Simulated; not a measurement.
The parent structure is SiC in the wurtzite structure (space group P6_3mc, No. 186; a = 3.0919 Å, c = 5.0742 Å). Axes: x lies along a and z along c of the hexagonal cell.

One thing is altered: biaxial strain −3.26 %, plane normal [001], relaxed out of plane (Cartesian); in-plane vectors clamped, the third vector and the atoms free.

Levels (PAW, earlier PAW set): PBE (420 eV, spin-orbit coupling left out); r2SCAN (500 eV, no SOC); HSE06 (420 eV, spin-orbit coupling left out); PBE+SOC (420 eV, spin-orbit coupling included).

One geometry, relaxed with PBE, under each level:

Notes on the quantities. electron mass: principal values.

The valence-band top lists the three highest levels at Γ (Kramers pairs under SOC), from the VBM.

| level | band gap | lowest conduction level above the VBM at special points | valence-band top at Γ | electron mass | pressure |
|---|---|---|---|---|---|
| PBE | 1.85 eV | K 1.85 eV; M 3.04 eV; L 3.07 eV; H 4.84 eV | 0.00, 0.00, -0.57 eV | 0.27, 0.42, 0.42 mₑ (at K) | 14.53 GPa |
| r2SCAN | 2.23 eV | K 2.23 eV; M 3.50 eV; L 3.49 eV; H 5.35 eV | – | 0.26, 0.42, 0.42 mₑ (at K) | 11.15 GPa |
| HSE06 | … | … | – | – | – |
| PBE+SOC | 1.85 eV | K 1.85 eV; M 3.03 eV; L 3.06 eV; H 4.84 eV | 0.00, -0.01, -0.58 eV | 0.27, 0.42, 0.42 mₑ (at K) | 14.53 GPa |

### Question
Give the withheld HSE06 results.

### Answer

- HSE06, band gap: 2.74 eV
- HSE06, lowest conduction level above the VBM at special points: K 2.74 eV; M 4.03 eV; L 4.07 eV; Γ 6.90 eV

Single points use the geometry relaxed with PBE. Their cutoffs differ, which shifts pressures a little. HSE06 was sampled on its mesh, a few special points and the semilocal edge points, so its gap is an upper bound. Differences between runs with and without spin-orbit coupling are approximate. Effective masses come from finite differences of ±0.01 Å⁻¹. Stability against distortions was not tested.
